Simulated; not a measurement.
**A self-consistent single point of CaF2 (P1, 3 atoms in the cell) with the unnamed code**

Level of theory: HSE06, PAW files made with PBE (plane waves; the unnamed code).

Input:

Unnamed-code input:
```yaml
# CaF2
crystal:
  lattice:
    - [0.000000, 2.758025, 2.758025]
    - [2.758025, 0.000000, 2.758025]
    - [2.758025, 2.758025, 0.000000]
  atoms:
    - { symbol: Ca, position: [-0.003405, -0.007388, 0.018019] }
    - { symbol: F, position: [0.754576, 0.736318, 0.746639] }
    - { symbol: F, position: [0.248829, 0.271071, 0.235342] }
basis:
  ecutwfc: 420.0
kpoints:
  mp_grid:
    grid: [4, 4, 4]
hamiltonian:
  xc: hse06
  pseudopotentials:
    paw: { folder: ./paw }
    kind: paw
scf:
  occupations:
    method: gaussian
    width: 0.02
output:
  forces: true
  eigenvalues: true
  stress: true
```

The program printed (abridged):

```
WARN output.stress: scf.convergence.dr2_threshold = 1e-7 eV (the SCF's general default) is looser than the 3e-10 eV advised for a printed stress (1e-10 eV for …
WARN output.stress: scf.exx.energy_threshold = 1e-6 eV is looser than the 3e-8 eV advised for a stress under a hybrid functional (1e-8 eV for each atom of the …
WARN dft: RAYON_NUM_THREADS=1 ignored (pool sized by the plan → 1); use --threads N
Pseudopotentials: kind: paw
Pseudopotential: Ca, paw, valence charge 10
Pseudopotential: F, paw, valence charge 7
Crystal: 3 atoms, lattice volume = 41.959 Å³
Basis set: ecut = 420 eV, 869 PW (Γ), exchange–correlation on 54×54×54 points (8 copies of the dense FFT grid, shifted against one another)
Bands: 16, of which v1, the nominal top of the filled ones, is band 12 counted from 1 (11 counted from 0)
Symmetry: 1 space group operations
Space group: P1 (ITA 1), of the structure as read, at distance tolerance 3.5e-5 Å
k-points: 36 of 64 (time reversal used)
PAW frozen core: Ca, regenerated for the run's functional, and the local potential with it
PAW frozen core: F, regenerated for the run's functional, and the local potential with it
Initial density: superposition of atomic densities (chi_scale 0.1, normalization cell, long waves kept (reshape's long-wave potential 0.00 eV rms))
Initial wavefunctions: pseudopotential atomic-orbital guess
Eigensolver: davidson
Functional: x = pbe(κ = 0.804, μ = 0.2195149727645171), c = pbe(β = 0.06672455060314922), warm-up for x = pbe(κ = 0.804, μ = 0.2195149727645171) + 0.25 (exact − pbe) at short range (hse, ω = 0.20786987370883472 Å⁻¹), c = pbe(β = [...]
   [... inner SCF lines left out ...]
SCF 1 stopped early in 4 iterations: F = -3439.785803 eV  dr2 = 2.61e-3
Functional: x = pbe(κ = 0.804, μ = 0.2195149727645171) + 0.25 (exact − pbe) at short range (hse, ω = 0.20786987370883472 Å⁻¹), c = pbe(β = 0.06672455060314922); HSE06 as pw.x's `hse` composes it (authors' and Libxc's form: `xc: wpbeh`)
Exchange kernel: α = 0.2500, screened, ω = 0.2079 Å⁻¹, Wigner–Seitz truncation, v(0) = 1023.0880 eV·Å³, q-mesh 4×4×4, nearest image of the exchange supercell L = 15.60 Å, pair-density grid 18×18×18, without the augmentation charges, whose exchange [...]
SCF 2 stopped early in 5 iterations: F = -3440.328220 eV  dr2 = 1.56e-6
hybrid outer 1: dexx = +9.754e-3 eV, tail = 1.82e-5 eV
Exchange kernel: α = 0.2500, screened, ω = 0.2079 Å⁻¹, Wigner–Seitz truncation, v(0) = 1023.0880 eV·Å³, q-mesh 4×4×4, nearest image of the exchange supercell L = 15.60 Å, pair-density grid 18×18×18, without the augmentation charges, whose exchange [...]
SCF 3 converged in 5 iterations: F = -3440.328373 eV  dr2 = 1.22e-10
hybrid outer 2: dexx = +3.025e-7 eV, tail = 6.29e-9 eV, Δε = 1.18e-3 eV (about 2.39e-5 eV left of the loop's levels), ΔF = 3.83e-3 eV/Å (tail 3.75e-4)
hybrid SCF converged: 2 outer / 10 inner (+4 warm-up), last move |dexx| = 3.03e-7 eV, tail = 6.29e-9 eV
Stability not checked (fock_operator)
Free energy (F): -3440.328373 eV
Frozen-core exchange: fock
Harris-Foulkes:  -3440.328373 eV  (|F-HF|=3.64e-12)
Internal energy: -3440.328373 eV  (E = F + TS)
E sigma→0 (E₀):  -3440.328373 eV
Fermi energy:    6.035541 eV
--- Per-component energies (eV) ---
  E_band       = -246.221947
  E_kinetic    = 654.605754
  E_local      = -1830.070949  (includes V_loc(G=0)·N_el)
  E_nonlocal   = 261.031385
  E_hartree    = 650.825500
  E_xc         = -227.075728
  E_vxc        = -284.699236  (∫ρ·V_xc dr)
  E_exx        = -82.351042  (= α·E_x^exact, valence–valence)
  E_paw        = -1251.208655  (= ΣΔE_a)
  E_vpaw       = -184.039445  (= ΣTr[D̂ρ^β])
  E_aug_tail   = 0.001390  (compensation charges beyond the density's cutoff)
  E_ewald      = -1615.873407
  E_core_change = -0.212621  (= ΣΔE_core)
  E_smearing   = -0.000000  (= −TS)
  E_closure    = -0.000001  (closes the sum)
  Σ components = -3440.328373   (vs F -3440.328373, Δ=0.00e0)
--- Forces (eV/Å), atoms counted from 1 ---
  atom   1  Ca    -0.10748717    -0.22861013     0.18866160
  atom   2  F      0.29662680    -0.03753245     0.15499351
  atom   3  F     -0.18911969     0.26615344    -0.34367128
  max |Σ_I F_I| component: 1.99e-5 eV/Å
--- Stress (GPa, compression-positive) ---
       -1.569865      -0.354466       0.189081
       -0.354466      -1.649386      -0.596039
        0.189081      -0.596039      -1.514949
  P = ⅓ Tr σ = -1.5781 GPa (-15.781 kbar)
  The stress holds the Pulay correction. Without it, at fixed plane waves, as pw.x and ABINIT print it: P = -1.6982 GPa
--- Band table (eV; the first three rows and the last of 36) ---
  k-point 0: bands = ["-36.7404", "-20.0203", "-19.2633", "-16.2092", "-16.2078", "-16.1995", "-0.7058", "-0.6327", "-0.6037", "1.1728", "1.1844", "1.1911", "10.6065", "13.1454", "13.1558", "15.1683"]
  k-point 1: bands = ["-36.7256", "-20.0692", "-19.4253", "-16.2288", "-16.2255", "-16.0217", "-0.4293", "-0.4150", "-0.2309", "0.6586", "0.9266", "0.9628", "11.9595", "13.1828", "13.3039", "14.7769"]
  k-point 2: bands = ["-36.7107", "-20.0172", "-19.6950", "-16.2504", "-16.2468", "-15.8227", "-0.1745", "-0.0525", "0.1689", "0.2262", "0.5427", "0.7226", "13.2351", "13.4603", "13.4961", "14.3197"]
  k-point 35: bands = ["-36.7111", "-19.9899", "-19.7119", "-16.2479", "-16.2413", "-15.8444", "-0.1970", "-0.0815", "0.1747", "0.2308", "0.5597", "0.7306", "13.2475", "13.4400", "13.6983", "14.1680"]
```

The run converged, with 14 iterations in all over 3 SCF loops.

The starting cell comes from a database of computed structures (which also holds hypothetical and non-ambient phases and stackings), without a prior relaxation at this level. Its atoms were displaced at random from the sites of space group no. 225. The unnamed code's pressure includes its estimate of the finite-basis (Pulay) stress.
